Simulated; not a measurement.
The parent structure is HfO$_{2}$ in the fluorite structure (space group Fm-3m, No. 225).

```
HfO2
1.0
    0.00000     2.54880     2.54880
    2.54880     0.00000     2.54880
    2.54880     2.54880     0.00000
Hf O
1 2
Direct
  0.00000   0.00000   0.00000
  0.25000   0.25000   0.25000
  0.75000   0.75000   0.75000
```

Cartesian axes are those of the cell as printed.

Method: DFT with PBE, PAW potentials and a 420 eV plane-wave cutoff, no spin-orbit coupling.

For the base:

| Quantity | Value |
|---|---|
| Volume per atom | 11.04 Å³ |
| Electron mass | 1.2 mₑ along k, 0.74 mₑ across (at X) |

Modification: compressive biaxial strain of 3.12 % in the plane normal to [001], as in epitaxy on a mismatched substrate; the out-of-plane cell vector and the atoms relax.

### Question
How does this affect the volume per atom and electron mass?

### Answer
The volume per atom decreases by 0.55 Å³ to 10.49 Å³; the electron mass goes from 1.2 mₑ along k, 0.74 mₑ across (at X) to 0.36 mₑ out of plane, 1.1 mₑ in plane (at Γ).

Spin-orbit coupling, missing from the scalar runs, can matter with Hf. The levels and masses belong to the bands next to the band gap. Effective masses come from finite differences of ±0.01 Å⁻¹. Along k means along the line from Γ to the band edge. Stability against distortions was not tested. This is not the structure that HfO2 has at room temperature and ambient pressure.
